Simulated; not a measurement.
Start from Li2O2 (space group P6_3/mmc, No. 194; a = 3.123 Å, c = 7.565 Å; with O–O pairs, as in a peroxide).

Levels (PAW): PBEsol (420 eV, scalar-relativistic without spin-orbit coupling); HSE06 (420 eV, spin-orbit coupling left out).

The geometry is relaxed with PBEsol.

```
Quantity          Result
---------------  -------
PBEsol band gap  2.20 eV
```

With HSE06 at the same geometry, the band gap increases by 2.31 eV, from 2.20 eV to 4.51 eV.

Single points use the geometry relaxed with PBEsol. HSE06 was sampled on its mesh, a few special points and the semilocal edge points, so its gap is an upper bound. Whether these cells are dynamically stable was not tested.
